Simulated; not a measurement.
## Pulling apart fluorite on a (111) plane

A periodic column of 12 atoms of fluorite on a (111) plane, 12.7 Å high with a cross-section of 13.15 Å², is opened rigidly by δ between two planes (F and F) that lie 1.59 Å apart in the crystal; no atom relaxes. E is the energy per area over the closed crystal. It reaches 0.74 J/m² at δ = 3.5 Å and 0.745 J/m² at 7 Å, which is taken as W, the work of separation into unrelaxed faces. Rose's binding relation, made for metals, has E = W·[1 - (1 + t)·exp(-t)] with t = δ/λ, so each row gives a t, and t should be a line through zero in δ. At large t a small error in W moves t much: 1 % in W is about 0.05 at t = 3. Computed with PBE (plane waves to 420 eV, PAW). All rows share a 8×8×3 k mesh and Fermi-Dirac smearing of 0.05 eV (energies taken to zero smearing), without spin polarisation or spin-orbit coupling.

| δ (Å) | t | E (J/m²) |
|---|---|---|
| 0.30 | 0.77 | 0.135 |
| 0.45 | 1.15 | 0.237 |
| 0.60 | 1.51 | 0.332 |
| 0.80 | 1.98 | 0.439 |
| 1.00 | 2.44 | 0.522 |
| 1.70 | ? | ? |

Question: Using a straight line, estimate the missing t at δ = 1.70 from the other rows, showing the fit.

Answer: With u = δ - 0.63, the rows have u = -0.33000, -0.18000, -0.03000, 0.17000, 0.37000. Means: u 0, t 1.570. About the means, the sum of products is 0.73300 and the sum of squares of u is 0.30800; the slope is their ratio. Least squares gives t = 1.570 + 2.380·u. Residuals (row less fit): -0.015, 0.008, 0.011, 0.005, -0.011; standard error 0.014 (degrees of freedom: 3). The slope gives λ = 0.42 Å, and the line's value at δ = 0 is 0.07, where the relation has zero. The relation's largest opening stress is W/(e·λ) = 0.745/(2.718 × 0.42) × 10 = 7 GPa; the steepest step between computed openings has 7 GPa. At the withheld row, u = 1.07000, so t = 1.570 + 2.380 × 1.07000 = 4.117. The calculation gives 3.97, 0.147 below the prediction (4.6 % of the range of t in the table). The row lies outside the fitted rows, so this is an extrapolation.

 Openings of 0.15, 1.3, 2.2 and 2.8 Å were run too and aren't shown. Only series are tabulated where E rises all the way to W of 0.6 J/m² or more and the shown t lie near a line through zero, so the table doesn't show how often the relation holds.

In energy, the predicted t means E = 0.745 × [1 - (1 + 4.12)·exp(-4.12)] = 0.68 J/m², against 0.68 J/m² from the run.

Each row is one calculation, so residuals can be the form's limits or numerical noise.
